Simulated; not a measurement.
Base system: PbS in the rock salt structure (space group Fm-3m, No. 225; a = 5.9027 Å).

Calculations: PBEsol (plane waves to 420 eV, PAW, no SOC).

For the base:

```
Quantity       Value
--------  ----------
Band gap     0.19 eV
Density   7.73 g/cm³
```

It is then changed as follows: full substitution S → Te; the structure is relaxed again.

### Question
Estimate the effect on the band gap.

### Answer
The band gap rises by 0.453 eV (0.19 eV → 0.65 eV).

### Question
What happens to the density?

### Answer
The density grows by 0.59 g/cm³ to 8.32 g/cm³.

The rise in the gap was computed without spin-orbit coupling, which lowers the gaps of lead chalcogenides strongly, and more so in PbTe than in PbS. In measurements, PbTe has a slightly smaller gap than PbS. Whether these cells are dynamically stable was not tested. PbS is a narrow-gap semiconductor in reality too, though the size of its gap here depends on the functional and the missing spin-orbit coupling.

The program is a quantum-chemistry and plane-wave code.
